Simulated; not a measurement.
# ZrN: response to strain

Take ZrN in the rock salt structure (space group Fm-3m, No. 225; a = 4.595 Å; relaxed with 0.1 eV smearing) as the base. Axes: x, y, z lie along the cube axes.

Strains are applied to the cell and any free atomic positions relax; under biaxial strain the out-of-plane vector relaxes too.

Method: PBE, PAW, cutoff 420 eV, without spin-orbit coupling.

Candidates:
(a) uniaxial strain ε_zz = −0.78 %
(b) biaxial strain +1.87 %, plane normal [001], relaxed out of plane
(c) isotropic strain −5.87 %

Notes on the quantities. energy relative to the base: free energy F.

Problem. Order them by energy relative to the base, highest first.

Solution. (c) isotropic strain −5.87 % (+0.357 eV/atom), (b) biaxial strain +1.87 %, plane normal [001], relaxed out of plane (+15 meV/atom), (a) uniaxial strain ε_zz = −0.78 % (+1.3 meV/atom)

Stability against distortions was not tested. All final runs are without spin polarisation. An odd electron count without spin: ZrN.
